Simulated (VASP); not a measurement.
## ZrN: energy against volume

ZrN (rock salt, Fm-3m, 11.608 Å³/atom and stress up to 0.01 GPa in the relaxed cell, cube axes along x, y and z) under an equal strain ε along all three axes. LDA in VASP (plane waves, PAW), 600 eV, 16×16×16 Γ-centred mesh, Methfessel-Paxton smearing 0.10 eV; ions are relaxed, or left where forces stay under 0.02 eV/Å, within the symmetry of each cell.

Here V stands for volume and E for E less E0.

```csv
volume (Å³/atom),E less E0 (meV/atom),pressure (GPa)
10.9251,40.35,19.53
11.0932,22.50,14.14
11.2630,9.99,9.11
11.4345,2.57,4.40
11.6078,0.00,0.01
11.7828,2.05,-4.09
11.9595,8.49,-7.91
12.1380,19.11,-11.47
12.3183,33.71,-14.78
12.6841,?,?
```

The 9 complete rows are fitted with the third-order Birch-Murnaghan form, a cubic in V^(-2/3), E against V. With u = V^(-2/3) - 0.195, the rows have u = 0.008103, 0.006046, 0.004020, 0.002025, 0.000059, -0.001877, -0.003784, -0.005663, -0.007515. Least squares gives E = -0.002 + 42.62·u + 605860·u² + 429448·u³. Residuals (row less fit): -0.002, 0.003, 0.002, -0.002, -0.003, 0.000, 0.001, 0.002, -0.002; standard error 0.003 (degrees of freedom: 5). Its minimum lies at u = -0.000035, so V0 = (0.194965)^(-3/2) = 11.62. There d²E/du² = 1212000 and d³E/du³ = 2577000, so B0 = (4/9) × 11.62^(-7/3) × 1212000 × 0.160218 = 282 GPa (the last factor turns the table's units into GPa), and B0' = 4 + (2/3) × 0.194965 × (2577000)/1212000 = 4.3. The departure of B0' from 4 rests on the cubic coefficient.

Problem. Predict the withheld E at V = 12.6841 from the fit, and compare with the calculation.

Solution. u = -0.011137, so E = -0.002 + 42.62 × (-0.011137) + 605860 × (-0.011137)² + 429448 × (-0.011137)³ = 74.077 meV/atom. The calculation gives 74.05 meV/atom, 0.027 meV/atom below the prediction (0.0 % of the range of E in the table). The row lies outside the fitted rows, so this is an extrapolation. The scatter of the fitted rows lies at the last printed digit.

In a metal these values are sensitive to mesh and smearing; energies are taken to zero smearing, stresses follow the free energy. The runs aren't spin-polarised. Other structures, which can take over under pressure, weren't tried. The same form fitted to the pressure column gives B0' = 4.3; series where the two differ by over 0.4 aren't shown. For ZrN: the electron count is odd and the run is not spin-polarised, which forces a metal. Rows are the converged runs of the series near zero and its far end, less any whose ions stayed unrelaxed beside relaxed ones; series whose fitted rows scatter by over a few per cent of the range, as at a crossing or softening among them, aren't shown in this form.
